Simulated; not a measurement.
# TiAl under a change: uniaxial stress, 3 GPa tension along x

Take TiAl (space group P4/mmm, No. 123; a = 2.8243 Å, c = 4.0708 Å) as the base. Axes: x, y, z lie along a, b, c of the conventional cell.

Perturbation: uniaxial stress, 3 GPa tension along x, with the cell and atoms free to relax against it.

Method: plane-wave PAW DFT at the PBE level (unnamed code 420 eV), without spin-orbit coupling. k-mesh 16×16×12 (Γ-centred); smearing 0.05 eV (Fermi–Dirac).

```csv
quantity,base,changed,shift
volume per atom,16.24 Å³,16.38 Å³,+0.150 Å³
space group,P4/mmm (No. 123),Pmmm (No. 47),–
shortest interatomic distance,2.824 Å,2.817 Å,-0.007 Å
energy relative to the base (free energy F),0 meV/atom,+3.2 meV/atom,+3.2 meV/atom
band gap,zero,zero,–
"strain response (xx, yy, zz) (rough)",–,"(+2.09, −0.25, −0.90) %",–
```

Cost of the whole job for the changed cell (relaxation, final SCF and bands): around 120 core-seconds (rough).

Without a gap, meshes like the base's 16×16×12 leave anisotropic stresses uncertain by several tenths of a GPa, and small strain energies with them. Beyond what the load breaks, stability against distortions was not tested. All final runs are without spin polarisation.
